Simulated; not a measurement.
```xyz
4
Lattice="4.2563 0.0000 0.0000 -2.1281 3.6860 0.0000 0.0000 0.0000 6.8668" Properties=species:S:1:pos:R:3 pbc="T T T"
Mg     0.0000     0.0000    -0.0133
Se     0.0000     0.0000     2.5884
Mg     0.0000     4.9147     3.4201
Se     0.0000     4.9147     6.0218
```

Levels used, each named beside its values: PBE (plane waves to 420 eV, PAW); HSE06 (plane waves to 420 eV, PAW). Geometries and values that name no level are of the first. No spin–orbit coupling; PBE gaps are too small against experiment. Its k-point mesh 9×9×5, Fermi–Dirac width 0.01 eV. HSE06 ran on meshes of its own (6×6×3); its edges and gaps are taken over the mesh and over extra points off it, mostly where PBE has its edges.

### Question
Which polytype is this, and how does it compare with the cubic form?

### Answer
MgSe 2H (hh), stacking AC, hexagonality 100 %, space group P6_3mc (in a form that need not be the stable one); -5.2 meV/atom against 3C, layer spacing over a = 0.8067 (ideal 0.8165), HSE06 gap 3.52 eV.
